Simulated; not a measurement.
# S on the (0001) surface of wurtzite GaN (2x2 Ga adatom at T4; a constructed slab, bottom: 3 H on 4 bottom sites), one in a cell of 36 Å², started at the site 'over Ga at depth 1.7 Å'

Host crystal: wurtzite GaN, with a band gap (PBE, scalar-relativistic without spin-orbit coupling).

These are PBE (plane waves to 420 eV, PAW) values and carry that method's errors.

Slab: 45 atoms, 13.9 Å thick at the start with caps and adatoms under the adsorbate (thin: gaps and levels are the slab's own); k 4x4x1, smearing 0.01 eV, dipole-corrected; 23 atoms held, the rest relaxed; held to the start's symmetry, so lower structures may exist; spin-polarised, no spin-orbit, no U, no dispersion correction. The slab shows no gap over 0.04 eV on its mesh. The starting moment vanished. At the end it is bonded to 2 Ga. In PBE it is, or lies within 0.03 eV of, the lowest of the starts that converged.

| Property | Result |
|---|---|
| adsorption energy against ⅛ S8(g) | -1.84 eV |
| change of the step from the bottom to the top vacuum level, against the clean slab | 0.55 eV |
| energy released by relaxation | 1.95 eV |
| height of the binding atom over the mean of the host atoms within 0.3 Å of the top one | 0.353 Å |
| nearest host atoms of the binding atom | Ga at 2.28 Å, Ga at 2.28 Å, N at 3.51 Å |
| largest move of a host atom | 0.43 Å |
| caution | the clean host was not checked against rearrangement in a larger or rattled cell |

A negative adsorption energy means that the adsorbate is more stable on the surface than in its reference.
